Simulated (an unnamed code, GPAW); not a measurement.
A GPAW input for a self-consistent single point of Ba₃Bi₂ (Pm-3m, 5 atoms in the cell) (DFT LDA (Perdew-Wang 92), plane waves, GPAW PAW datasets LDA (gpaw-data 1.0.1)):

```python
from ase import Atoms
from ase.units import GPa
from gpaw import GPAW

atoms = Atoms(['Ba', 'Ba', 'Ba', 'Bi', 'Bi'],
              cell=[[6.462794, 0.000000, 0.000000],
                    [0.000000, 6.462794, 0.000000],
                    [0.000000, 0.000000, 6.462794]],
              positions=[[0.000000, 3.231397, 3.231397],
                         [3.231397, 0.000000, 3.231397],
                         [3.231397, 3.231397, 0.000000],
                         [0.000000, 0.000000, 0.000000],
                         [3.231397, 3.231397, 3.231397]],
              pbc=True)

calc = GPAW(mode={'name': 'pw', 'ecut': 600},
            xc='LDA',
            kpts=(5, 5, 5),
            occupations={'name': 'fermi-dirac', 'width': 0.05},
            nbands=-9,
            convergence={'density': 1e-05},
            symmetry={'symmorphic': False, 'tolerance': 0.0005},
            maxiter=150,
            txt='-')

atoms.calc = calc

energy = atoms.get_potential_energy()
print('Energy (eV):', round(energy, 6))
forces = atoms.get_forces()
print('Forces (eV/Ang):')
print(forces.round(5))
stress = atoms.get_stress()
print('Stress (GPa, Voigt):', (stress / GPa).round(4))
```

Task: Translate this input to the unnamed code.

Result: This is the input that was run; spellings and numerical settings could be chosen otherwise.

Unnamed-code input:
```yaml
crystal:
  lattice:
    - [6.46279400, 0.00000000, 0.00000000]
    - [0.00000000, 6.46279400, 0.00000000]
    - [0.00000000, 0.00000000, 6.46279400]
  atoms:
    - { symbol: Ba, position: [0.00000000, 0.50000000, 0.50000000] }
    - { symbol: Ba, position: [0.50000000, 0.00000000, 0.50000000] }
    - { symbol: Ba, position: [0.50000000, 0.50000000, 0.00000000] }
    - { symbol: Bi, position: [0.00000000, 0.00000000, 0.00000000] }
    - { symbol: Bi, position: [0.50000000, 0.50000000, 0.50000000] }
kpoints:
  mp_grid:
    grid: [5, 5, 5]
hamiltonian:
  xc: lda
  pseudopotentials:
    paw: { folder: ./paw }
    kind: paw
scf:
  occupations:
    method: fermi_dirac
    width: 0.05
output:
  forces: true
  eigenvalues: true
  stress: true
```

Basis, cutoffs, solver keys and any potentials are the target program's own. This input uses DFT, LDA (PW92), plane waves, PAW files made with PBE. LDA parametrisations can differ slightly between programs. Both were run: pressure -0.49 GPa in GPAW and -0.66 in the unnamed code. The unnamed code's pressure is the one without its finite-basis correction.

On the unnamed code: the starting cell comes from a database of computed structures (which also holds hypothetical and non-ambient phases and stackings), without a prior relaxation at this level. Its lattice was rescaled by a random factor within 2.5 % of one.

On GPAW: the starting cell comes from a database of computed structures (which also holds hypothetical and non-ambient phases and stackings), without a prior relaxation at this level. Its lattice was rescaled by a random factor within 2.5 % of one.
